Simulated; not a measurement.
Start of a relaxation of rock-salt MgO (1 1 0) on 3C silicon carbide (1 1 0) (film strained to the substrate, faces as cut), prepared with a machine-learned potential:

```xyz
36
Lattice="3.0971 0.0000 0.0679 3.0971 4.3800 0.0141 2.2150 0.3599 27.4054" Properties=species:S:1:pos:R:3 pbc="T T T"
C      4.3782     1.4851     0.7567
C      5.8927     3.7652     2.3440
C      4.3208     1.5871     3.8784
C      5.8433     3.8012     5.4321
C      4.2487     1.6278     6.9722
C      5.7396     3.8329     8.5246
C      4.1271     1.6587    10.0638
C      5.6096     3.8615    11.6190
C      3.9953     1.7009    13.1545
C      5.4888     3.8471    14.7475
Si     4.3448     4.8696     2.2823
Si     2.8255     2.5792     0.8508
Si     4.2955     4.8955     5.3859
Si     2.7721     2.6783     3.8486
Si     4.1911     4.9263     8.4752
Si     2.7001     2.7211     6.9247
Si     4.0625     4.9537    11.5562
Si     2.5787     2.7539    10.0162
Si     3.9466     4.9405    14.5619
Si     2.4459     2.8080    13.1259
Mg     5.3853     1.0471    17.7315
Mg     6.9644     3.1595    16.3133
Mg     5.2850     1.0973    20.7161
Mg     6.8786     3.2697    19.2716
Mg     5.1899     1.1277    23.6728
Mg     6.7888     3.3022    22.2280
Mg     5.0909     1.1037    26.6285
Mg     6.6772     3.3253    25.2109
O      3.8846     1.1721    16.3134
O      5.3754     3.2594    17.7797
O      3.7810     1.0779    19.2104
O      5.2850     3.2866    20.7123
O      3.6917     1.1110    22.1625
O      5.1906     3.3170    23.6622
O      3.5901     1.1600    25.0945
O      5.0888     3.4999    26.5463
```

The numbers are results of PBE (plane waves to 420 eV, PAW), not measurements. No spin–orbit coupling; the runs are not spin-polarised. Its k-point mesh 9×5×1, Fermi–Dirac width 0.05 eV.

Held fixed: cell quantities a, b, gamma; free forces relaxed under 0.04 eV/Å.

What does it relax into, and how much energy is released?

The energy falls by 0.267 eV, and the end has space group P2_1.

```xyz
36
Lattice="3.0968 0.0002 0.0829 3.0968 4.3802 0.0273 2.3447 0.3501 27.5631" Properties=species:S:1:pos:R:3 pbc="T T T"
C      4.3927     1.5108     0.8643
C      5.9004     3.7539     2.3943
C      4.3105     1.5644     3.9492
C      5.8185     3.7779     5.4982
C      4.2293     1.6060     7.0409
C      5.7375     3.8157     8.5951
C      4.1483     1.6470    10.1377
C      5.6563     3.8527    11.6870
C      4.0663     1.7020    13.2415
C      5.5740     3.8776    14.7723
Si     4.3521     4.8425     2.3420
Si     2.8428     2.5672     0.8703
Si     4.2700     4.8731     5.4500
Si     2.7624     2.6570     3.8865
Si     4.1891     4.9103     8.5457
Si     2.6812     2.7005     6.9797
Si     4.1079     4.9454    11.6390
Si     2.6003     2.7420    10.0753
Si     4.0275     4.9324    14.6566
Si     2.5181     2.7904    13.1833
Mg     5.4891     1.0476    17.8476
Mg     7.0758     3.1520    16.4688
Mg     5.4031     1.1034    20.8439
Mg     6.9934     3.2738    19.4032
Mg     5.3177     1.1401    23.8137
Mg     6.9078     3.3128    22.3730
Mg     5.2357     1.0932    26.7502
Mg     6.8218     3.3333    25.3696
O      3.9813     1.1648    16.3690
O      5.4868     3.2641    17.8907
O      3.8976     1.0838    19.3079
O      5.4023     3.2934    20.8435
O      3.8119     1.1219    22.2906
O      5.3166     3.3313    23.8259
O      3.7278     1.1680    25.2430
O      5.2334     3.4872    26.7616
```
